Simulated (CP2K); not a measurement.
Short convergence ladders for MgB2 (P6mm, 3 atoms in the cell)

```
CELL_PARAMETERS angstrom
      3.10545     0.00000     0.00000
     -1.55273     2.68940     0.00000
      0.00000     0.00000     3.53760
ATOMIC_POSITIONS crystal
  Mg 0.00000 0.00000 0.01413
  B  0.33333 0.66667 0.50000
  B  0.66667 0.33333 0.50000
```

Base method: PBEsol, GPW, DZVP-MOLOPT-SR-GTH basis, GTH-PBE potentials (GTH_POTENTIALS) (CP2K 2026.2).

Base settings: CUTOFF = 1000 Ry; REL_CUTOFF = 40 Ry; SMEAR/METHOD = FERMI_DIRAC; ELECTRONIC_TEMPERATURE = 1160.45 K; KPOINTS/SCHEME = MONKHORST-PACK 6 6 4; GAMMA_CENTERED = T; XC_FUNCTIONAL = PBE:PBESOL; Mg/BASIS_SET = DZVP-MOLOPT-SR-GTH-q10; Mg/POTENTIAL = GTH-PBE-q10; B/BASIS_SET = DZVP-MOLOPT-SR-GTH-q3.

**Shifted k-point meshes**

In this ladder: GAMMA_CENTERED = default. All meshes are off Γ by half a step in the plane. Such a shift breaks the hexagonal symmetry of the lattice, so these meshes can give false in-plane forces that symmetry forbids.

Only quantities that move along the ladder and can be compared are tabulated.

| KPOINTS/SCHEME | free energy less the last step's (meV/atom) | pressure (GPa) | largest difference of a force vector from the last step's (eV/Å) |
|---|---|---|---|
| MONKHORST-PACK 2 2 2 | -263.44 | -2.78 | 0.051 |
| MACDONALD 3 3 3 0.1666666667 0.1666666667 0.1666666667 | -18.23 | -1.55 | 0.651 |
| MACDONALD 5 5 4 0.1 0.1 0 | 1.66 | -1.87 | 0.241 |
| MACDONALD 7 7 5 0.07142857143 0.07142857143 0.1 | 6.54 | -1.94 | 0.132 |
| MACDONALD 9 9 7 0.05555555556 0.05555555556 0.07142857143 | -0.38 | -1.94 | 0.149 |
| MACDONALD 13 13 10 0.03846153846 0.03846153846 0 | 0.00 | -1.91 | 0.000 |

Coarsest KPOINTS/SCHEME that holds the forces within 0.02 eV/Å: not settled: the last two steps still differ by 0.15 eV/Å, over half the tolerance, so the ladder does not show it.

Coarsest KPOINTS/SCHEME that holds the pressure within 0.1 GPa of the last step, with all finer ones: MACDONALD 5 5 4 0.1 0.1 0; the step before is off by 0.36 GPa.

Coarsest KPOINTS/SCHEME that holds the free energy within 5 meV/atom of the last step, with all finer ones: MACDONALD 9 9 7 0.05555555556 0.05555555556 0.07142857143; the step before is off by 6.5 meV/atom.

**The k-point mesh at a smearing width of 0.05 eV**

In this ladder: ELECTRONIC_TEMPERATURE = 580.23 K. Moved along: GAMMA_CENTERED.

Only quantities that move along the ladder and can be compared are tabulated.

```csv
KPOINTS/SCHEME,free energy less the last step's (meV/atom),pressure (GPa),largest difference of a force vector from the last step's (eV/Å)
MONKHORST-PACK 4 4 3,48.20,-2.00,0.007
MONKHORST-PACK 5 5 4,-2.36,-2.21,0.001
MONKHORST-PACK 6 6 5,4.42,-1.78,0.010
MONKHORST-PACK 8 8 6,3.37,-1.81,0.003
MONKHORST-PACK 9 9 7,1.59,-1.84,0.007
MONKHORST-PACK 11 11 8,0.00,-2.02,0.000
```

State of the free energy at the end of the ladder: still drifting one way, by 3.4 meV/atom over the last two steps, so the last step is no safe reference.

Coarsest KPOINTS/SCHEME that holds the forces within 0.005 eV/Å: not settled: the last two steps still differ by 0.007 eV/Å, over half the tolerance, so the ladder does not show it.

Coarsest KPOINTS/SCHEME that holds the pressure within 0.1 GPa: not settled: the last two steps still differ by 0.18 GPa, over half the tolerance, so the ladder does not show it.

On the base run: the starting cell has typed, rounded lattice constants, without a prior relaxation at this level. Its lattice was rescaled by up to half a per cent. One atom was moved a little off its site on purpose. Values carry the incompleteness of an atom-centred basis. The potentials were made for another functional than the one used. Without a gap this mesh is coarse (it stands for a supercell whose shortest vector is 14 Å).
